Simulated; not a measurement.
SbTeI (C2/m, No. 12; structure not from a measured cell), treated with HSE06+SOC (PAW).

Run with plane-wave cutoff 460 eV, 6×6×4 k mesh (along the axes of the cell as run), Fermi–Dirac smearing 0.01 eV, PAW data made under PBE.

Cell (relaxed with PBEsol):

```
ISbTe
1.0
    6.88226    -2.10296     0.08496
    6.88226     2.10296     0.08496
   -5.84940     0.00000     7.05308
Sb Te I
2 2 2
Cartesian
 -2.56433   0.00000   5.31180
 10.47946   0.00000   1.91121
  1.84031   0.00000   0.71143
  6.07481   0.00000   6.51157
  2.07047   0.00000   4.54152
  5.84466   0.00000   2.68148
```

Problem. What does this level give for the band gap, smallest direct gap on the k points sampled and direct gap at Γ?

Solution. 
* **band gap**: 1.06 eV (indirect)
* **smallest direct gap on the k points sampled**: 1.47 eV
* **direct gap at Γ**: 1.81 eV

Note: cell and atoms aren't relaxed at this level (largest force component 0.19 eV/Å, pressure 1.1 GPa); this cell isn't known to be the ambient phase, and symmetry holds it in the calculation.

Static lattice: no zero-point or thermal effects.
